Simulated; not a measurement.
The reference is BN in the h-BN type structure (space group P6_3/mmc, No. 194; a = 2.506 Å, c = 6.615 Å; layered, stacked along the Cartesian z axis). Axes: x lies along a and z along c of the hexagonal cell.

(Cell as relaxed with PBE-D3(BJ).)

Levels (PAW): PBE-D3(BJ) (420 eV, scalar-relativistic without spin-orbit coupling); r2SCAN+rVV10 (500 eV, spin-orbit coupling left out).

Each level relaxes its own structure.

| base | PBE-D3(BJ) | r2SCAN+rVV10 |
|---|---|---|
| volume per atom | 9.00 Å³ | 8.83 Å³ |
| lattice parameter a | 2.506 Å | 2.501 Å |
| band gap | 4.24 eV | 4.74 eV |

One thing is altered: uniaxial strain ε_yy = −0.84 %, all other strain components held at zero; the atoms relax in the strained cell.

```csv
quantity,PBE-D3(BJ),r2SCAN+rVV10
shift of the gap caused by the change,0.00 eV,?
smallest direct gap,4.67 eV,?
band gap,4.24 eV,?
"pressure (mean of the normal stresses, compression positive)",3.08 GPa,?
```

What does r2SCAN+rVV10 give?


- shift of the gap caused by the change, r2SCAN+rVV10: -0.01 eV
- smallest direct gap, r2SCAN+rVV10: 5.19 eV
- band gap, r2SCAN+rVV10: 4.73 eV
- pressure (mean of the normal stresses, compression positive), r2SCAN+rVV10: 3.24 GPa

PBE-D3(BJ)'s smallest direct gap lies 0.52 eV below r2SCAN+rVV10's; PBE-D3(BJ)'s band gap lies 0.49 eV below r2SCAN+rVV10's; PBE-D3(BJ)'s pressure lies 0.16 GPa below r2SCAN+rVV10's. Neither level is exact; r2SCAN+rVV10 is the comparison here, not a measurement.

Whether these cells are dynamically stable was not tested.
